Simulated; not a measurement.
The parent structure is Si (space group P6_3/mmc, No. 194; a = 3.851 Å, c = 6.365 Å; a cell from a computed database, its experimental status unchecked). Axes: x lies along a and z along c of the hexagonal cell.

(Cell as relaxed with PBE.)

Levels (PAW, earlier PAW set): PBE (420 eV, without spin-orbit coupling); r2SCAN (500 eV, no SOC).

Each level relaxes its own structure.

| base | PBE | r2SCAN |
|---|---|---|
| volume per atom | 20.44 Å³ | 20.16 Å³ |
| lattice parameter a | 3.851 Å | 3.832 Å |
| band gap | 0.45 eV | 0.61 eV |

Now apply this change: biaxial strain −0.77 %, plane normal [001], relaxed out of plane (Cartesian); in-plane vectors clamped, the third vector and the atoms free.

```csv
quantity,PBE,r2SCAN
shift of the gap caused by the change,0.00 eV,0.00 eV
out-of-plane strain,+0.26 %,+0.25 %
band gap,0.45 eV,0.61 eV
```

PBE's band gap lies 0.16 eV below r2SCAN's; the two agree on the shift of the gap caused by the change. Neither level is exact; r2SCAN is the comparison here, not a measurement.

Semilocal Kohn–Sham gaps tend to fall short of experiment. Whether these cells are dynamically stable was not tested. This is not the structure that Si has at room temperature and ambient pressure.
